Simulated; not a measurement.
Alloy series in HfN

Base system: HfN in the rock salt structure (space group Fm-3m, No. 225; a = 4.548 Å).

The other end (x = 1) is TaN in the rock salt structure (space group Fm-3m, No. 225): 10.77 Å³/atom, gap zero; this end may not be an ambient phase.

Ta replaces a fraction x of Hf; each row is one arrangement (x, atoms in the cell, starting space group or random), fully relaxed.

The values are results of PBE/PAW, without spin-orbit coupling, not measurements.

Notes on the quantities. mixing energy: to 0.01 eV only: unlike meshes or grids.

| case | mixing energy | volume per atom |
|---|---|---|
| base | – | 11.76 Å³ |
| x(Ta) = 0.5, 4 atoms, P4/mmm | +0.01 eV/atom | 11.24 Å³ |
| x(Ta) = 0.75, 8 atoms, I4/mmm | 0.00 eV/atom | 11.00 Å³ |
| x(Ta) = 0.75, 8 atoms, Cmmm | -0.01 eV/atom | ? |
| x(Ta) = 0.75, 8 atoms, Pmmm | 0.00 eV/atom | 11.00 Å³ |

Q: Some entries are withheld; estimate them.

A: 
- x(Ta) = 0.75, 8 atoms, Cmmm, volume per atom: 10.99 Å³

These are small ordered cells, not random alloys; other orderings at the same x differ. No phonon test of stability was made. All final runs are without spin polarisation. An odd electron count without spin: HfTaN2, HfN and HfTa3N4. This is not the structure that TaN has at room temperature and ambient pressure.
